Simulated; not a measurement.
Start from K3Sb (space group P6_3/mmc, No. 194; a = 6.015 Å, c = 10.677 Å). Axes: x lies along a and z along c of the hexagonal cell.

The values are results of PBEsol (plane waves to 420 eV, PAW, no spin-orbit coupling), not measurements.

One thing is altered: every lattice vector is shortened by 1.50 %, atoms relaxed at fixed cell.

Predict the stress tensor and what it implies for the stiffness.

Stress of the strained cell less that of the base (GPa, compression positive):
```
   0.67    0.00    0.00
   0.00    0.67    0.00
   0.00    0.00    0.60
```

Then B = −ΔP/(ΔV/V₀) with ΔV/V₀ = -0.0443 gives secant stiffness values (nonlinear terms included at this strain): B (at held cell shape, above the free-shape value) ≈ 15 GPa.

No phonon test of stability was made.

The program is a first-principles code.
